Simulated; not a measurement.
## Lattice constant a of diamond and zinc-blende semiconductors: PBEsol against PBE

unnamed code (plane waves, PAW); cells keep the symmetry of their structure type. The program is a plane-wave DFT code; potentials: the later of its two PAW sets. Static lattice, each level relaxed to under 0.1 GPa.

Here x stands for PBE a and y for PBEsol less PBE.

```csv
solid,PBE a (Å),PBEsol less PBE (Å)
C,3.572,-0.018
GaN,4.548,-0.050
BAs,4.809,-0.041
BeSe,5.178,-0.049
AlP,5.508,-0.037
BeTe,5.664,-0.059
InP,5.959,-0.081
HgS,5.991,-0.116
HgSe,6.260,?
```

Question: Using a straight line, estimate the missing y at x = 6.260 from the other rows, showing the fit.

Answer: With u = x - 5.2, the rows have u = -1.6280, -0.6520, -0.3910, -0.0220, 0.3080, 0.4640, 0.7590, 0.7910. Means: u -0.046375, y -0.0564. About the means, the sum of products is -0.13391 and the sum of squares of u is 4.7236; the slope is their ratio. Least squares gives y = -0.0577 - 0.02835·u. Residuals (row less fit): -0.0065, -0.0108, 0.0056, 0.0081, 0.0294, 0.0119, -0.0018, -0.0359; standard error 0.0206 (degrees of freedom: 6). The slope is -0.0284 with a standard error of 0.0095. At the withheld row, u = 1.0600, so y = -0.0577 - 0.02835 × 1.0600 = -0.0878 Å. The calculation gives -0.127 Å, 0.0392 Å below the prediction (36.0 % of the range of y in the table). The row lies outside the fitted rows, so this is an extrapolation. From the scatter of the fitted rows alone, a prediction at this place has a standard error of 0.0243 Å, so the miss is 1.6 times that.

GaN is here a metastable form; wurtzite is the usual one. HgS is here metacinnabar; cinnabar is the stable form. The rows are a random draw from the solids of this series computed here; series whose standard error about the line passes 12 to 30 % of the range of y, or with no trend, aren't shown in this form.
